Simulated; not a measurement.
The slab is alpha-Al2O3(0001), fully hydroxylated, (sqrt3 x sqrt3)R30 cell, 3 oxygen layers, lowest OH layer fixed; cell 8.3 x 8.3 Å at 120°; about 4 Å thick over its heavy atoms, 18 atoms held. All values below come from PBE-D3(BJ) (plane waves to 420 eV, PAW). Sampling: 1x1x1 k points. Some slab states, those with an expected open shell, are spin-polarised and the others are not. A thicker slab, a larger cell or a denser mesh can move such energies by a tenth of an eV or more. No zero-point or entropy terms are included. Relaxed states are local minima reached from one prepared geometry each.

One OH a cell is brought to alpha-Al2O3(0001). Relaxed result near the molecule:

```
atom    x (Å)  y (Å)  z (Å)
-----  ------  -----  -----
O(2)   -4.087  6.971  6.205
O(3)   -3.910  4.158  6.140
O(6)   -1.574  5.342  6.189
H(48)  -6.164  4.918  7.054
H(50)  -3.117  7.062  6.256
H(51)  -3.613  4.346  7.058
H(54)  -2.285  5.413  7.842
O(a0)  -2.981  5.337  8.541
H(a1)  -3.534  6.119  8.369
```

Q: What is the energy change on arrival against the free OH and the slab before, and how much of it is dispersion?

A: -1.12 eV (negative: bound); the D3 term gives -0.09 eV of it, the free OH being spin-polarised. This is not plain adsorption: the OH has taken H(54) from a surface OH group (new H(54)-O(a0) bond 0.99 Å), which leaves a water molecule above a surface oxygen, O(6), without its hydrogen. The energy thus includes the abstraction. PBE tends to spread the hole left on an oxide's oxygens too widely, which can make such a step look too favourable.
